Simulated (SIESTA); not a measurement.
A self-consistent single point of CaSe (Fm-3m, 2 atoms in the cell) with SIESTA.

Level of theory: LDA PW92, numerical atomic orbitals TZP, PseudoDojo LDA standard norm-conserving potentials (rewritten from UPF to PSML) run with SIESTA.

```yaml
crystal:
  lattice:
    - [0.00000, 2.96000, 2.96000]
    - [2.96000, 0.00000, 2.96000]
    - [2.96000, 2.96000, 0.00000]
  atoms:
    - { symbol: Ca, position: [0.00000, 0.00000, 0.00000] }
    - { symbol: Se, position: [0.50000, 0.50000, 0.50000] }
```

Reference input (self-consistent single point, DFT, GGA PBE, numerical atomic orbitals TZP, PseudoDojo PBE standard norm-conserving potentials (rewritten from UPF to PSML)): XC.functional = GGA; XC.authors = PBE; potentials = PseudoDojo PBE standard; PAO.BasisSize = TZP; PAO.EnergyShift = 0.01 Ry; MeshCutoff = 350 Ry; kgrid.MonkhorstPack = 5 5 5; OccupationFunction = FD; ElectronicTemperature = 232.09 K; MaxSCFIterations = 150; SCF.Mixer.Method = Pulay; SCF.Mixer.Weight = 0.1. This run's input differs from it in these lines:

```diff
@@ -1,2 +1,2 @@
-# files in the folder: Ca.psml Se.psml (PseudoDojo PBE standard)
+# files in the folder: Ca.psml Se.psml (PseudoDojo LDA standard)
 SystemName  CaSe
@@ -22,4 +22,4 @@
 
-XC.functional                GGA
-XC.authors                   PBE
+XC.functional                LDA
+XC.authors                   PW92
 PAO.BasisSize                TZP
```

The program printed (abridged):

```
        iscf     Eharris(eV)        E_KS(eV)     FreeEng(eV)     dDmax    Ef(eV) dHmax(eV)
   scf:    1    -4349.456515    -4350.735820    -4350.735820  1.230033 -4.394031  3.183789
   scf:    2    -4350.860793    -4350.799714    -4350.799714  0.018104 -4.287974  2.708078
   scf:    3    -4351.010976    -4350.929277    -4350.929277  0.076088 -3.898950  0.669862
   scf:    4    -4350.938061    -4350.934829    -4350.934829  0.033593 -4.294199  0.127852
   scf:    5    -4350.934662    -4350.934746    -4350.934746  0.000608 -4.302839  0.141251
   scf:    6    -4350.935578    -4350.935232    -4350.935232  0.007331 -4.257963  0.001638
mix: Pulay -- inversion failed, > SVD [rank/size] 4 / 5
   scf:    7    -4350.935232    -4350.935232    -4350.935232  0.000089 -4.257295  0.000593
   scf:    8    -4350.935232    -4350.935232    -4350.935232  0.000048 -4.257413  0.000357
   scf:    9    -4350.935232    -4350.935232    -4350.935232  0.000015 -4.257451  0.000005
   scf:   10    -4350.935232    -4350.935232    -4350.935232  0.000000 -4.257451  0.000001
SCF Convergence by DM+H criterion
max |DM_out - DM_in|         :     0.0000002790
max |H_out - H_in|      (eV) :     0.0000010705
SCF cycle converged after 10 iterations

Using DM_out to compute the final energy and forces

siesta: E_KS(eV) =            -4350.9352

siesta: E_KS - E_eggbox =     -4350.9352

siesta: Atomic forces (eV/Ang):
     1    0.000000    0.000000    0.000000
     2    0.000000    0.000000   -0.000000
   Tot    0.000000    0.000000   -0.000000
   Max    0.000000
   Res    0.000000    sqrt( Sum f_i^2 / 3N )
   Max    0.000000    constrained

Stress tensor Voigt[x,y,z,yz,xz,xy] (kbar):      -15.50      -15.50      -15.50        0.00        0.00        0.00
(Free)E + p*V (eV/cell)    -4350.4333
Target enthalpy (eV/cell)    -4350.9352

siesta: Program's energy decomposition (eV):
siesta: FreeEng =     -4350.935232

   [... lines left out ...]
siesta: Cell volume =         51.868672 Ang**3
siesta:          15.50454198         15.50454172  kBar
   [... lines left out ...]
   2 16.335   1.301  -0.000   0.319   1.493   1.493   1.493  -0.163  -0.163
             -0.163   0.205   0.205   0.205   2.000   2.000   2.002   2.000

              2.002   0.012   0.012   0.032   0.012   0.032

mulliken: Qtot =       26.000

Mulliken Atomic Populations:
Atom #   charge [q] valence [e]  Species
     1     0.334533    9.665467  Ca
     2    -0.334533   16.334533  Se
 Total     0.000000
```

The run converged in 10 iterations. Against the reference run the pressure goes from 6.04 to 1.55 GPa and the gap on the mesh goes from 3.119 to 2.861 eV.

The starting cell has typed, rounded lattice constants, without a prior relaxation at this level. Values carry the incompleteness of an atom-centred basis. The Ca basis in both runs has no 3d shell, though the conduction band edge of CaSe is largely Ca 3d, and the 5 × 5 × 5 mesh misses the X point, where that edge lies. Both gaps are therefore well too high for their functionals, and the absolute pressures aren't reliable either. The comparison shows only how the two functionals differ in this limited basis.
